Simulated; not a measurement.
# BN, response to strain

The parent structure is BN in the zinc blende structure (space group F-43m, No. 216; a = 3.5805 Å). Axes: x, y, z lie along the cube axes.

Strains are applied to the cell along z, with the other cell strains held at zero, and any free atomic positions relax.

Calculations: LDA (PAW; 420 eV plane waves; no spin-orbit coupling).

| case | band gap | shortest interatomic distance | electron mass | gap character |
|---|---|---|---|---|
| base | 4.39 eV | 1.550 Å | 0.90 mₑ along k, 0.30 mₑ across (at X) | – |
| uniaxial strain ε_zz = −3.00 % | 3.86 eV | (withheld) | 0.83 mₑ along k, 0.30 mₑ across (at M) | indirect, Γ → M |
| uniaxial strain ε_zz = −2.00 % | 4.04 eV | (withheld) | 0.85 mₑ along k, 0.30 mₑ across (at M) | indirect, Γ → M |
| uniaxial strain ε_zz = −0.50 % | 4.30 eV | 1.548 Å | 0.89 mₑ along k, 0.30 mₑ across (at M) | indirect, Γ → M |
| uniaxial strain ε_zz = +0.50 % | (withheld) | 1.553 Å | 0.89 mₑ along k, 0.30 mₑ across (at X) | indirect, Γ → X |
| uniaxial strain ε_zz = +1.00 % | 4.29 eV | 1.556 Å | 0.89 mₑ along k, 0.30 mₑ across (at X) | indirect, Γ → X |
| uniaxial strain ε_zz = +1.50 % | 4.24 eV | 1.558 Å | 0.89 mₑ along k, 0.30 mₑ across (at X) | indirect, Γ → X |
| uniaxial strain ε_zz = +2.00 % | (withheld) | 1.561 Å | 0.89 mₑ along k, 0.30 mₑ across (at X) | indirect, Γ → X |
| uniaxial strain ε_zz = +2.50 % | 4.14 eV | 1.563 Å | 0.89 mₑ along k, 0.30 mₑ across (at X) | indirect, Γ → X |
| uniaxial strain ε_zz = +3.00 % | 4.09 eV | 1.566 Å | 0.88 mₑ along k, 0.30 mₑ across (at X) | indirect, Γ → X |

What belongs in the blanks?


- uniaxial strain ε_zz = −3.00 %, shortest interatomic distance: 1.535 Å
- uniaxial strain ε_zz = −2.00 %, shortest interatomic distance: 1.540 Å
- uniaxial strain ε_zz = +0.50 %, band gap: 4.34 eV
- uniaxial strain ε_zz = +2.00 %, band gap: 4.19 eV

Masses are band curvatures over ±0.01 Å⁻¹ around the edge. Along k means along the line from Γ to the band edge. No phonon test of stability was made. k-point labels follow each cell's own Brillouin zone.
